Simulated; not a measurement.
BN under load (space group P6_3mc), PBE, rigid bands. Condition of this run: biaxial stress in the c plane of 18 GPa (compression positive) (the target of the relaxation). Band gap 5.03 eV, N_c = 1.38e19 cm⁻³ and N_v = 4.84e19 cm⁻³ at 300 K, conductivity masses along y (a = (2.50, 0.00, 0.00) Å; b = (-1.25, 2.17, 0.00) Å; c = (0.00, 0.00, 4.21) Å) of 0.501 mₑ (electrons) and 0.807 mₑ (holes). Take k_BT = 0.02585 eV.

**Question.** A film of it is 3 nm thick, with its normal along the direction named. Estimate the confinement energies in an infinite well.

**Answer.** ħ²π²/(2m t²) = 0.376 eV·nm²/(m/mₑ × t²) gives 83.4 meV for electrons and 51.8 meV for holes, so the gap would widen to about 5.17 eV. Finite barriers and nonparabolic bands lower this, and with several valleys or bands the heaviest mass along the normal sets the lowest level, not this average.

**Question.** What thermal injection velocity √(2k_BT/πm) limits a ballistic channel along the direction named?

**Answer.** 7.60e6 cm/s for electrons and 5.99e6 cm/s for holes, a ratio of √(m_h/m_e) = 1.27, for dilute carriers.

**Question.** Find the intrinsic carrier density and the intrinsic Fermi level.

**Answer.** n_i = √(N_c N_v) exp(−E_g/2k_BT) = 2.58e19 × exp(−97.28) = 1.5e-23 cm⁻³. The level lies (k_BT/2) ln(N_v/N_c) = 16 meV from mid-gap (positive towards the conduction band). Each 0.1 eV added to the gap lowers n_i by a factor of 6.9.

Rigid bands with the computed gap; masses take one relaxation time for all states. Spin-orbit coupling is left out. Geometry: cell and atoms relaxed with PBEsol.
